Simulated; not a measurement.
Levels about the gap of amorphous Hf₄₀O₈₀ (120 atoms in a cell of 1565 Å³, 8.93 g/cm³; zone centre alone, so wide bands show as single levels with stretches between that a denser mesh fills), at the geometry that PBE relaxed, where it gives -2.3 GPa on a denser mesh. The participation number counts the atoms over which a state spreads; weights are charges in smoothed Voronoi cells. The levels come from a single point, so bond lengths are those of that geometry. Method of the levels: PBE, scalar-relativistic without spin-orbit coupling. Sampling: the zone centre alone; Fermi-Dirac width 0.02 eV; no spin polarisation. At PBE the levels at the filled edge of the gap are localised (band-tail or defect states).

A CHGNet melt-quench gave the starting glass, which DFT then relaxed. O atoms were pushed apart under 1.9 Å during the dynamics, to hinder bonds among them. The hot cell started wider than the set density and was brought back towards it in steps. It is the lowest in DFT energy of 8 quenches. It is a model cell: composition and starting density were chosen by hand, and all elements were melted together. No dispersion term was used. Its density started from a set value of 8.93 and ended at 8.93 g/cm³. The quench (nominally 480 K/ps over its main leg) was far faster than any real one, so the model tends to hold more defects than a real film. One small periodic cell is one sample of the glass; other quenches scatter about these values. The volume was held where the preparation left it and the shape relaxed, at a PBE pressure of -2.3 GPa (tension). Stress components on the final sampling reach 2.4 GPa.

```json
[
 {"E - E(highest filled), eV": "-0.24", "filling": "filled", "participation number": "28.7", "largest on": "O, 2 neighbours", "weight O": "0.95", "weight Hf": "0.05"},
 {"E - E(highest filled), eV": "-0.21", "filling": "filled", "participation number": "20.2", "largest on": "O, 3 neighbours", "weight O": "0.95", "weight Hf": "0.05"},
 {"E - E(highest filled), eV": "-0.15", "filling": "filled", "participation number": "22.0", "largest on": "O, 3 neighbours", "weight O": "0.95", "weight Hf": "0.05"},
 {"E - E(highest filled), eV": "-0.13", "filling": "filled", "participation number": "22.7", "largest on": "O, 3 neighbours", "weight O": "0.95", "weight Hf": "0.05"},
 {"E - E(highest filled), eV": "-0.11", "filling": "filled", "participation number": "21.0", "largest on": "O, 4 neighbours", "weight O": "0.95", "weight Hf": "0.05"},
 {"E - E(highest filled), eV": "-0.02", "filling": "filled", "participation number": "11.3", "largest on": "O, 3 neighbours", "weight O": "0.94", "weight Hf": "0.06"},
 {"E - E(highest filled), eV": "0.00", "filling": "filled", "participation number": "9.5", "largest on": "O, 3 neighbours", "weight O": "0.94", "weight Hf": "0.06"},
 {"E - E(highest filled), eV": "3.84", "filling": "empty", "participation number": "23.7", "largest on": "Hf, 7 neighbours", "weight O": "0.45", "weight Hf": "0.55"},
 {"E - E(highest filled), eV": "3.99", "filling": "empty", "participation number": "40.0", "largest on": "Hf, 7 neighbours", "weight O": "0.44", "weight Hf": "0.56"},
 {"E - E(highest filled), eV": "4.06", "filling": "empty", "participation number": "37.4", "largest on": "Hf, 7 neighbours", "weight O": "0.37", "weight Hf": "0.63"},
 {"E - E(highest filled), eV": "4.09", "filling": "empty", "participation number": "49.7", "largest on": "Hf, 6 neighbours", "weight O": "0.38", "weight Hf": "0.62"},
 {"E - E(highest filled), eV": "4.20", "filling": "empty", "participation number": "32.7", "largest on": "Hf, 6 neighbours", "weight O": "0.37", "weight Hf": "0.63"},
 {"E - E(highest filled), eV": "4.22", "filling": "empty", "participation number": "44.3", "largest on": "Hf, 7 neighbours", "weight O": "0.38", "weight Hf": "0.62"},
 {"E - E(highest filled), eV": "4.27", "filling": "empty", "participation number": "44.7", "largest on": "Hf, 7 neighbours", "weight O": "0.39", "weight Hf": "0.61"}
]
```

Most localised among these is the filled level at 0.00 eV. It still spreads over about ten atoms, with its largest share on an O atom that has 3 neighbours (Hf 2.07 Å, Hf 2.08 Å, Hf 2.44 Å).
